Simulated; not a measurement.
End structure of Si on the 1x1 (100) surface of rock-salt TiN (cut with top plane N + Ti), one in a 2x2 cell, started at the site 'top N':

Host crystal: rock-salt TiN, a metal or without a clear band gap (PBE).

```xyz
33
Lattice="6.0060 0.0000 0.0000 0.0000 6.0060 0.0000 0.0000 0.0000 25.5000" Properties=species:S:1:pos:R:3 pbc="T T T"
N      0.0000     0.0000     9.5196
N      0.0000     3.0030     9.5196
N      3.0030     0.0000     9.5196
N      3.0030     3.0030     9.5196
Ti     1.5015     1.5015     9.6874
Ti     1.5015     4.5045     9.6874
Ti     4.5045     1.5015     9.6874
Ti     4.5045     4.5045     9.6874
N      1.5015     1.5015    11.6639
N      1.5015     4.5045    11.6639
N      4.5045     1.5015    11.6639
N      4.5045     4.5045    11.6639
Ti     0.0000     0.0000    11.7209
Ti     0.0000     3.0030    11.7209
Ti     3.0030     0.0000    11.7209
Ti     3.0030     3.0030    11.7209
N     -0.0031    -0.0031    13.8598
N     -0.0031     3.0061    13.8598
N      3.0061    -0.0031    13.8598
N      3.0061     3.0061    13.8598
Ti     1.5015     1.5015    13.8397
Ti     1.5015     4.5045    13.7900
Ti     4.5045     1.5015    13.7900
Ti     4.5045     4.5045    13.7289
N      1.5015     1.5015    15.8186
N      1.5015     4.5045    15.9233
N      4.5045     1.5015    15.9233
N      4.5045     4.5045    16.0198
Ti    -0.0244    -0.0244    15.8953
Ti    -0.0244     3.0275    15.8953
Ti     3.0275    -0.0244    15.8953
Ti     3.0275     3.0275    15.8953
Si     1.5015     1.5015    17.6364
```

Model: 33-atom slab, 6.5 Å thick at the start under the adsorbate (thin: gaps and levels are the slab's own), 5x5x1 mesh, Fermi-Dirac 0.1 eV, dipole correction, 16 atoms held, the rest relaxed; start symmetry kept, larger cells not searched; spin-polarised, no spin-orbit, no U, no dispersion correction. The starting moment vanished. At the end it is bonded to N + 4 Ti. In PBE it is, or lies within 0.03 eV of, the lowest of the starts that converged.

A negative adsorption energy means that the adsorbate is more stable on the surface than in its reference.

Task: Give the adsorption energy against bulk silicon (per atom, not the free atom) at the level PBE.

Result: 0.72 eV

Task: Give the change of the work function at the level PBE.

Result: 1.43 eV

Task: What is the computed work function of the top face (PBE)?

Result: 4.25 eV

Task: Give the change of the step from the bottom to the top vacuum level, against the clean slab at the level PBE.

Result: 1.37 eV
